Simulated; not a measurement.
**Band gap of CsCl-type LiH (model structure) at several levels of theory**

No measured value is used here.

```tsv
level (code)	value (eV)	cell (Å³/atom)
LDA	0.34	7.32
PBE	0.71	7.88
PBEsol	0.44	7.73
PBE-D3(BJ)	0.68	7.11
PBE-D4	0.70	7.74
rVV10	1.00	7.89
r²SCAN	1.12	7.83
HSE06	1.41	7.76
PBE0	2.13	7.83
```

Computed values are for a static lattice.  LDA, PBE, PBEsol, PBE-D3(BJ), PBE-D4, rVV10, r²SCAN, HSE06, PBE0: the gap is read on the k mesh or supercell of the run alone and can be too large. Values are at the level's own equilibrium cell; PBE0 at the r²SCAN cell. K meshes differ between the levels. The program's density-functional and Hartree–Fock values are scalar-relativistic unless marked +SOC, with PAW data made under PBE.

A model structure was made by putting elements into a prototype or built by hand; it is no filed structure, need not be a known phase, and can be a saddle point held by its symmetry.

The program is an electronic-structure code.
